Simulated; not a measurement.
Data:

```xyz
3
Lattice="0.0000 3.3730 3.3730 3.3730 0.0000 3.3730 3.3730 3.3730 0.0000" Properties=species:S:1:pos:R:3 pbc="T T T"
Mg     1.6865     1.6865     1.6865
Mg     5.0595     5.0595     5.0595
Sn     0.0000     0.0000     0.0000
```

Level of theory: PBEsol, rigid bands (plane waves, PAW, scalar-relativistic). Geometry: cell and atoms relaxed with PBEsol.

Q: Is this a good metal at this level?

A: No gap shows at this level, but r2SCAN opens one on the same cell, so the missing gap may be the functional's error (that test had no spin-orbit coupling). N(E_F) = 0.22 states/eV a cell at 300 K and the Drude plasma energy along the best axis is 0.84 eV, against 9 to 13 eV for Cu, Ag and Al at such levels.

Spin-orbit coupling is left out; it can open or close a small gap.
